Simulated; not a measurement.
# KBr: response to strain

Start from KBr in the rock salt structure (space group Fm-3m, No. 225; a = 6.549 Å). Axes: x, y, z lie along the cube axes.

Strains are applied to the cell and any free atomic positions relax.

Level of theory: PBEsol, PAW, 420 eV (no spin-orbit coupling).

Notes on the quantities. energy relative to the base: free energy F; pressure: mean of the normal stresses, compression positive.

| variant | band gap | energy relative to the base | pressure |
|---|---|---|---|
| base | 4.34 eV | 0 meV/atom | 0.01 GPa |
| uniaxial strain ε_zz = −3.00 % | 4.40 eV | +4.3 meV/atom | 0.57 GPa |
| uniaxial strain ε_zz = −2.50 % | 4.39 eV | +2.9 meV/atom | 0.46 GPa |
| uniaxial strain ε_zz = −2.00 % | ? | ? | ? |
| uniaxial strain ε_zz = −1.50 % | 4.37 eV | +1.0 meV/atom | 0.26 GPa |
| uniaxial strain ε_zz = −1.00 % | 4.36 eV | +0.4 meV/atom | 0.17 GPa |
| uniaxial strain ε_zz = +0.50 % | 4.33 eV | +0.1 meV/atom | -0.07 GPa |
| uniaxial strain ε_zz = +1.00 % | 4.31 eV | +0.4 meV/atom | -0.14 GPa |
| uniaxial strain ε_zz = +2.00 % | 4.29 eV | +1.4 meV/atom | -0.26 GPa |
| uniaxial strain ε_zz = +2.50 % | 4.27 eV | +2.2 meV/atom | -0.32 GPa |

Problem. Complete the table.

Solution. 
- uniaxial strain ε_zz = −2.00 %, band gap: 4.38 eV
- uniaxial strain ε_zz = −2.00 %, energy relative to the base: +1.8 meV/atom
- uniaxial strain ε_zz = −2.00 %, pressure: 0.36 GPa

No phonon test of stability was made.
